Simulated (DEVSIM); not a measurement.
Structure: Cr/ZrO2/p-Ge capacitor, at 500 K.

| layer (left to right) | material | thickness (nm) | Na (cm⁻³) |
|---|---|---|---|
| 1 | ZrO2 | 3.00 | - |
| 2 | Ge | 500 | 1.4e18 |

Metal gate on the left, work function 4.5 eV. Fixed charge at the semiconductor interface -7e11 cm⁻² (in units of +e); no interface traps.

Constants are typed, rounded textbook-type inputs, not results; the design itself was drawn at random and stands for no fabricated device. Values at 300 K; Nc and Nv go as T^1.5, mobilities as T to minus their exponent, the gap by Varshni's rule with the affinity fixed.

| parameter | ZrO2 | Ge |
|---|---|---|
| gap (eV) | 5.7 | 0.664 |
| affinity (eV) | 2.6 | 4 |
| permittivity | 25 | 16 |
| Nc (cm⁻³) | - | 1.04e19 |
| Nv (cm⁻³) | - | 6e18 |
| Varshni α (eV/K) | - | 0.000477 |
| Varshni β (K) | - | 235 |

Model (solved in DEVSIM): 1D Poisson equation in equilibrium, Boltzmann statistics, complete ionisation; no quantum confinement or tunnelling. Metal contacts follow the ideal Schottky-Mott rule: no Fermi-level pinning, no interface dipoles.

Task: Tabulate band edges, carrier densities and field at 0.3 V on the gate.

Result: Energies count from the Fermi level of the right contact; mesh points crowd at the junctions.

```
x (μm)     Ec (eV)  Ev (eV)  n (cm⁻³)  p (cm⁻³)  field (V/cm)
---------  -------  -------  --------  --------  ------------
0.000        1.600   -4.100     < 1e2     < 1e2        210000
0.0007188    1.615   -4.085     < 1e2     < 1e2        210000
0.001500     1.631   -4.069     < 1e2     < 1e2        210000
0.002305     1.647   -4.053     < 1e2     < 1e2        210000
0.003214     0.267   -0.315    4.6e16    8.6e15        240000
0.004283     0.291   -0.291    2.6e16    1.5e16        220000
0.006180     0.330   -0.252    1.1e16    3.7e16        190000
0.01096      0.404   -0.178    1.9e15    2.1e17        120000
0.01803      0.460   -0.122    5.2e14    7.6e17         46000
0.03059      0.484   -0.098    3.0e14    1.3e18          4900
0.05286      0.486   -0.096    2.8e14    1.4e18            72
0.1090       0.486   -0.096    2.8e14    1.4e18           ≈ 0
0.1921       0.486   -0.096    2.8e14    1.4e18           ≈ 0
0.3124       0.486   -0.096    2.8e14    1.4e18           ≈ 0
0.4159       0.486   -0.096    2.8e14    1.4e18           ≈ 0
0.4544       0.486   -0.096    2.8e14    1.4e18           ≈ 0
0.4752       0.486   -0.096    2.8e14    1.4e18           ≈ 0
0.4878       0.486   -0.096    2.8e14    1.4e18           ≈ 0
0.4966       0.486   -0.096    2.8e14    1.4e18           ≈ 0
0.4999       0.486   -0.096    2.8e14    1.4e18           ≈ 0
0.5018       0.486   -0.096    2.8e14    1.4e18           ≈ 0
0.5030       0.486   -0.096    2.8e14    1.4e18           ≈ 0
```
